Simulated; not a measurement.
Mixing energies

Each row is the first named less its references. Values in meV/atom.

All numbers come from an electronic-structure code, plane waves with PAW, the program's default PAW set, cutoff 420 eV, 500 eV for r2SCAN. The structures are at rest with PBE; other levels are single points on them. HSE06 runs on coarser k-point meshes, mended by the PBE difference between the two meshes. Neutral cells; Fermi-Dirac smearing of at most 0.05 eV in the solids, energies taken to zero width. The lattices are those relaxed with PBE, so at other levels the solids can be strained, which adds to the spread. Larger cells are relaxed from a start prepared with the learned potential CHGNet, on a coarser mesh till forces fall under 0.03 eV/Å, which some starts already meet. A dispersion term (D3(BJ), or D4 for r2SCAN) was computed beside these levels and is taken off wherever the name lacks it. The PAW files were made for PBE and serve at the other functionals too. Space groups of crystals are read within 0.01 Å. No zero-point or thermal terms. Cells are local rest points, mostly with their start's symmetry. Spin-orbit coupling is left out. No Hubbard U is applied. † marks rows with a model cell or a structure that isn't matched here to a measured phase.

```csv
system,PBE,r2SCAN,HSE06,PBEsol,RPBE
Al16O32Si4 from Al20SiO32 (P1) and Al12Si7O32 (Cm) †,28,30,30,28,28
Ga8Ir4O18 from GaIr5O9 (P3) and Ga5IrO9 (P-3); no spin; GaIr5O9: no spin; Ga5IrO9: no spin †,7,8,3,8,6
Ga4Ir8O18 from Ga5IrO9 (P-3) and GaIr5O9 (P3); no spin; Ga5IrO9: no spin; GaIr5O9: no spin †,10,12,9,11,9
Ga6Ir6O18 from Ga5IrO9 (P-3) and GaIr5O9 (P3); no spin; Ga5IrO9: no spin; GaIr5O9: no spin †,10,13,9,12,…
```

Question: Fill in the missing entries.

Answer: 
- Ga6Ir6O18 from Ga5IrO9 (P-3) and GaIr5O9 (P3); no spin; Ga5IrO9: no spin; GaIr5O9: no spin †, RPBE: 9
